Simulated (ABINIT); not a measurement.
Input and output of a self-consistent single point for the (001) slab of ZrB2 (cut from a parent of space group no. 191; 6 atoms in the cell) (ABINIT).

Method: LDA (PW92), PAW (JTH v2.0 LDA PAW) (plane waves; ABINIT).

```yaml
crystal:
  lattice:
    - [3.17000, 0.00000, 0.00000]
    - [-1.58500, 2.74530, 0.00000]
    - [0.00000, 0.00000, 17.29500]
  atoms:
    - { symbol: Zr, position: [0.00000, 0.00000, 0.44897] }
    - { symbol: Zr, position: [0.00000, 0.00000, 0.65308] }
    - { symbol: B, position: [0.66667, 0.33333, 0.34692] }
    - { symbol: B, position: [0.33333, 0.66667, 0.34692] }
    - { symbol: B, position: [0.66667, 0.33333, 0.55103] }
    - { symbol: B, position: [0.33333, 0.66667, 0.55103] }
```

Reference input (self-consistent single point, DFT, PBE, plane waves, PAW (JTH v2.0 PBE PAW)): pseudos = [Zr.GGA_PBE-JTH.xml, B.GGA_PBE-JTH.xml]; ecut = 20 Ha; pawecutdg = 40 Ha; ixc = 11; occopt = 3; tsmear = 0.00367493 Ha; ngkpt = 10 10 1; nshiftk = 1; shiftk = 0 0 0; potentials = JTH v2.0 PBE PAW; nband = 24; kptopt = 1. This run's input differs from it in these lines:

```diff
@@ -1,4 +1,4 @@
-# ZrB2, JTH v2.0 PBE PAW
+# ZrB2, JTH v2.0 LDA PAW
 pp_dirpath "./"
-pseudos "Zr.GGA_PBE-JTH.xml, B.GGA_PBE-JTH.xml"
+pseudos "Zr.LDA_PW-JTH.xml, B.LDA_PW-JTH.xml"
 acell 3*1.0 Angstrom
@@ -21,3 +21,3 @@
 pawecutdg 40
-ixc 11
+ixc 7
 occopt 3
```

Its files differ too (potentials: JTH v2.0 PBE PAW → JTH v2.0 LDA PAW).

Log, with long lists cut:

```
--- !BeginCycle
solver: {iscf: 17, nstep: 50, nline: 4, wfoptalg: 10, }
tolerances: {toldfe: 1.00E-09, }
...

     iter   Etot(hartree)      deltaE(h)  residm     nres2
 ETOT  1  -107.12200239818    -1.071E+02 7.847E-02 3.572E+01
 ETOT  2  -107.12638141311    -4.379E-03 2.003E-02 3.032E+01
 ETOT  3  -107.00837167779     1.180E-01 3.989E-02 7.824E+00
 ETOT  4  -106.93962614872     6.875E-02 5.788E-03 8.130E-01
 ETOT  5  -106.93812083595     1.505E-03 3.229E-03 8.963E-02
   [... 17 lines left out ...]
 ETOT 23  -106.93639121881    -8.479E-08 4.149E-05 8.461E-09
 ETOT 24  -106.93639123445    -1.564E-08 9.633E-05 8.529E-10
 ETOT 25  -106.93639123493    -4.823E-10 2.717E-05 1.213E-09
 ETOT 26  -106.93639123482     1.136E-10 6.138E-05 1.725E-10
 At SCF step   26, etot is converged :
  for the second time, diff in etot=  1.136E-10 < toldfe=  1.000E-09

 Cartesian components of stress tensor (hartree/bohr^3)
  sigma(1 1)=  2.22976765E-04  sigma(3 2)=  0.00000000E+00
  sigma(2 2)=  2.22976765E-04  sigma(3 1)=  0.00000000E+00
  sigma(3 3)=  1.96291462E-04  sigma(2 1)= -2.74407161E-14

 ----iterations are completed or convergence reached----

 reduced coordinates (array xred) for    6 atoms
       0.000000000000      0.000000000000      0.448974000000
       0.000000000000      0.000000000000      0.653079000000
       0.666666666667      0.333333333333      0.346921000000
       0.333333333333      0.666666666667      0.346921000000
       0.666666666667      0.333333333333      0.551026000000
       0.333333333333      0.666666666667      0.551026000000
   [... lines left out ...]
 Fermi (or HOMO) energy (hartree) =   0.06582   Average Vxc (hartree)=  -0.23751
   [... lines left out ...]
'-kT*entropy'       : -5.47039760723183E-03
total_energy        : -1.06936385632240E+02
total_energy_eV     : -2.90988703803986E+03
...

-Cartesian components of stress tensor (GPa)         [Pressure= -6.2985E+00 GPa]
- sigma(1 1)=  6.56020182E+00  sigma(3 2)=  0.00000000E+00
- sigma(2 2)=  6.56020182E+00  sigma(3 1)=  0.00000000E+00
- sigma(3 3)=  5.77509321E+00  sigma(2 1)= -8.07333606E-10

 Calculation completed.
```

The run converged in 26 iterations. 

The starting cell has typed, rounded lattice constants, without a prior relaxation at this level. The slab is cut from that crystal, and its faces are unrelaxed. Spin polarisation is off, though cut faces can carry moments; the slab shows no gap. The two faces of this cut differ, and no dipole correction was used. Forces in this geometry exceed 1 eV/Å.

These are the values that this program gave, and no reference: the one-centre exchange-correlation terms come from a truncated expansion.

Cost on one core of a shared machine: roughly 4 min.
